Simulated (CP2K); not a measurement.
A self-consistent single point of a (111) slab of Li2O (cut from a parent of space group no. 225; 6 atoms in the cell) with CP2K.

Method of the run: LDA (Pade form), GPW, DZVP-MOLOPT-SR-GTH basis, GTH-PADE potentials (GTH_POTENTIALS) run with CP2K.

The change in words: vacuum of 5 angstrom (first run: 14 Å). Reference geometry:
```
CELL_PARAMETERS angstrom
      3.25050     0.00000     0.00000
      1.62525     2.81501     0.00000
      0.00000     0.00000    17.98101
ATOMIC_POSITIONS crystal
  Li 0.33333 0.33333 0.38930
  Li 0.00000 0.00000 0.46310
  Li 0.66667 0.66667 0.53690
  Li 0.33333 0.33333 0.61070
  O  0.66667 0.66667 0.42620
  O  0.00000 0.00000 0.57380
```

Reference input (self-consistent single point, DFT LDA (Pade form), GPW, DZVP-MOLOPT-SR-GTH basis, GTH-PADE potentials (GTH_POTENTIALS)): CUTOFF = 450 Ry; REL_CUTOFF = 50 Ry; SMEAR/METHOD = FERMI_DIRAC; ELECTRONIC_TEMPERATURE = 232.09 K; KPOINTS/SCHEME = MONKHORST-PACK 4 4 1; GAMMA_CENTERED = T; XC_FUNCTIONAL = PADE; Li/BASIS_SET = DZVP-MOLOPT-SR-GTH-q3; Li/POTENTIAL = GTH-PADE-q3; O/BASIS_SET = DZVP-MOLOPT-SR-GTH-q6; O/POTENTIAL = GTH-PADE-q6; METHOD = GPW. This run's input differs from it in these lines:

```diff
@@ -66,3 +66,3 @@
       B 1.62525000 2.81501500 0.00000000
-      C 0.00000000 0.00000000 17.98101400
+      C 0.00000000 0.00000000 8.98099600
       PERIODIC XYZ
@@ -71,8 +71,8 @@
       SCALED
-      Li       0.33333300     0.33333300     0.38930000
-      Li       0.00000000     0.00000000     0.46309900
-      Li       0.66666700     0.66666700     0.53690100
-      Li       0.33333300     0.33333300     0.61070000
-      O        0.66666700     0.66666700     0.42620000
-      O        1.00000000     0.00000000     0.57380000
+      Li       0.33333300     0.33333300     0.27836600
+      Li       0.00000000     0.00000000     0.42612000
+      Li       0.66666700     0.66666700     0.57388000
+      Li       0.33333300     0.33333300     0.72163400
+      O        0.66666700     0.66666700     0.35224400
+      O        0.00000000     0.00000000     0.64775600
     &END COORD
```

Log, with long lists cut:

```
 SCF WAVEFUNCTION OPTIMIZATION

  Step     Update method      Time    Convergence         Total energy    Change
     1 NoMix/Diag. 0.40E+00      -     1.83953612       -62.0518585071 -6.21E+01
     2 Broy./Diag. 0.40E+00      -     0.26633965       -58.5451491621  3.51E+00
     3 Broy./Diag. 0.40E+00      -     0.04531361       -61.4679372894 -2.92E+00
     4 Broy./Diag. 0.40E+00      -     0.04218933       -61.3553396354  1.13E-01
     5 Broy./Diag. 0.40E+00      -     0.03305599       -61.4990953039 -1.44E-01
     6 Broy./Diag. 0.40E+00      -     0.05323615       -61.8532264696 -3.54E-01
   [... 8 lines left out ...]
    15 Broy./Diag. 0.40E+00      -     0.00002051       -61.7476230303  9.83E-05
    16 Broy./Diag. 0.40E+00      -     0.00000045       -61.7476386786 -1.56E-05
    17 Broy./Diag. 0.40E+00      -     0.00000177       -61.7476394776 -7.99E-07
    18 Broy./Diag. 0.40E+00      -     0.00000010       -61.7476387033  7.74E-07
  *** SCF run converged in    18 steps ***

  Overlap energy of the core charge distribution:               0.00000000000039
  Self energy of the core charge distribution:               -107.41241651600114
  Core Hamiltonian energy:                                     24.88661212559577
  Hartree energy:                                              34.81310253770170
  Exchange-correlation energy:                                -14.03493685061591
  Electronic entropic energy:                                  -0.00000000000000
  Fermi energy:                                                 0.00062779254521

  Total energy:                                               -61.74763870331921
  Total energy (extrapolated to T->0):                        -61.74763870331921

   [... lines left out ...]

 STRESS| Analytical stress tensor [bar]
 STRESS|                        x                   y                   z
 STRESS|      x       -6.54512413259E+04   4.34136867314E+00   4.53863025507E-02
 STRESS|      y        4.34136867314E+00  -6.54564413467E+04   1.99123864493E-03
 STRESS|      z        4.53863025507E-02   1.99123864493E-03  -1.51365527683E+04
 STRESS| 1/3 Trace                                            -4.86814118136E+04
```

The run converged in 18 iterations. Against the reference run the free energy drops by 1.2 meV/atom, the largest force goes from 0.167 to 0.187 eV/Å and the gap on the mesh goes from 2.837 to 2.209 eV.

The starting cell has typed, rounded lattice constants, without a prior relaxation at this level. The slab is cut from that crystal, and its faces are unrelaxed. Its lattice was rescaled by up to half a per cent. Spin polarisation is off, though cut faces can carry moments; a gap of a slab can lie between surface states. Values carry the incompleteness of an atom-centred basis.

Cost on one core of a shared machine: roughly 2 min.
